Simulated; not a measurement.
A geometry from early in the relaxation of a constructed model of the (110) surface of bcc Ta, a cell of two sites (a+b, b-a) surface alloy, Pb on one Ta site of the top plane (bottom of the slab: a bare face, its two planes held).

```
CELL_PARAMETERS angstrom
      1.91624     2.70998     0.00000
     -3.83249     2.70998     0.00000
      0.00000     0.00000    28.00000
ATOMIC_POSITIONS crystal
  Ta 0.50000 0.00000 0.29174
  Ta 0.00000 0.50000 0.29174
  Ta 0.00000 0.00000 0.37556
  Ta 0.50000 0.50000 0.37556
  Ta 0.50000 0.00000 0.45927
  Ta 0.00000 0.50000 0.45931
  Ta 0.00000 0.00000 0.54244
  Ta 0.50000 0.50000 0.54426
  Ta 0.50000 0.00000 0.62067
  Ta 0.00000 0.50000 0.62855
  Pb 0.00000 0.00000 0.71536
  Ta 0.50000 0.50000 0.70547
```

Model: 12-atom slab, 11.7 Å thick at the start, 11x8x1 mesh, Fermi-Dirac 0.1 eV, dipole correction, one frame; start symmetry kept, larger cells not searched; no spin, no spin-orbit, no U.

### Question
Which of the free atoms feel forces over three tenths of the largest in PBE run with an electronic-structure code, and what are they? Held atoms (counted from 1): 1, 2, 3, 4.

### Answer


```csv
atom,Fx (eV/Å),Fy,Fz
Pb11,0.00,0.00,0.64
Ta9,0.00,0.00,0.47
Ta10,0.00,0.00,-0.45
Ta7,0.00,0.00,-0.38
Ta12,0.00,0.00,-0.31
```
